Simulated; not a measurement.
N on the O site + 1 H in alpha quartz (the name describes the start): one set of geometries, relaxed with PBE, evaluated (PAW, plane waves to 420 eV, 500 eV under r2SCAN) with PBE, r2SCAN.

Cell and caveats: 72-site cell; 2×2×2 Γ-centred k-points; start: the O site; H at the bond centre; charged states image-corrected; energies good to tenths of an eV; flagged in the runs: a doubtful potential alignment, a host whose relaxation on this sampling wasn't shown to rest, a strain field that reaches the edge of the cell.

```json
[
 {"quantity": "host gap (eV)", "PBE": "5.68", "r2SCAN": "6.32"},
 {"quantity": "ε(+1/0) above the VBM (eV)", "PBE": "0.18", "r2SCAN": "0.45"},
 {"quantity": "largest moment on one atom at charge +1 (μB)", "PBE": "0.18", "r2SCAN": "0.22"},
 {"quantity": "neutral formation energy against H2 molecule in a box, N2 molecule in a box, O2 molecule in a box (eV)", "PBE": "2.54", "r2SCAN": "2.58"}
]
```

PBE narrows the gap by 0.64 eV against r2SCAN, the highest level run, and puts the level shown 0.27 eV lower above the valence-band maximum (from the rounded values). At charge +1 no atom holds more than 0.22 μB under either functional: the hole is spread over several atoms, so ε(+1/0) isn't the level of a hole held on the nitrogen. Semilocal functionals tend to spread holes too far.

The program is a code for electronic structure.
